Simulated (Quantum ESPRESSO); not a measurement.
**σyy against uniaxial strain in zinc-blende SiC (space group 216): C12 (Quantum ESPRESSO, PBEsol)**

```
SiC
1.0
    0.00000     2.17852     2.17852
    2.14585     0.00000     2.17852
    2.14585     2.17852     0.00000
Si C
1 1
Direct
  0.00000   0.00000   0.00000
  0.75000   0.75000   0.75000
```

Method: PBEsol, GBRV 1.5 ultrasoft (PBESOL) pseudopotentials (plane waves; Quantum ESPRESSO). Settings: ecutwfc = 52 Ry; ecutrho = 260 Ry; occupations = smearing; smearing = fd; degauss = 0.000734986 Ry; potentials = {Si: si_pbesol_v1.uspp.F.UPF, C: c_pbesol_v1.2.uspp.F.UPF}; K_POINTS = automatic 14 14 14 0 0 0; conv_thr = 1e-10 Ry. The cell above is the first row's. The rows stretch one cube axis (x) by the strain ε and hold the other two. Stress is positive in tension. In all rows fractional positions and the k mesh are held.

```
ε (%)  σyy (GPa)
-----  ---------
-1.5           ?
-1.0       -1.42
-0.5       -0.69
0.0         0.02
0.5         0.69
1.0         1.33
1.5         1.94
2.0         2.53
```

The 7 complete rows are fitted with a parabola, σyy against ε. Least squares gives σyy = 0.016 + 1.3757·ε - 0.0600·ε². Residuals (row less fit): 0.000, -0.003, 0.004, 0.001, -0.002, -0.005, 0.003; standard error 0.004 (degrees of freedom: 4). The slope at ε = 0, 1.3757 GPa per cent, gives C12 ≈ 100 × 1.3757 = 138 GPa, for the static lattice.

Predict the withheld σyy at ε = -1.5 from the fit, and compare with the calculation.

σyy = 0.016 + 1.3757 × (-1.5) - 0.0600 × (-1.5)² = -2.183 GPa. The calculation gives -2.18 GPa, which the fit meets to the printed digits. The row lies outside the fitted rows, so this is an extrapolation. From the scatter of the fitted rows alone, a prediction at this place has a standard error of 0.007 GPa, so the miss is 0.4 times that.

Carrying the step between the two nearest rows on in a straight line would have given -2.15, off by 0.03; series whose last step already gives the withheld value aren't shown. The reference cell has the volume at which an earlier scan in this program and functional put its minimum by a fit. This is the 3C polytype. The runs keep the symmetry of the cell, so they don't test it for distortions. The unstrained cell stands at a pressure of -0.02 GPa, and the constants belong to that pressure. By symmetry this strain leaves no force on the atoms; the largest in the rows is 0.000 eV/Å. Cutoffs and mesh are single choices, not tested for convergence of this quantity. Series with a scatter that would blur these digits, or in which a gap closes, are not shown. Strain series were run only where this level's volume lies within 10 % of a first guess from the measured size.
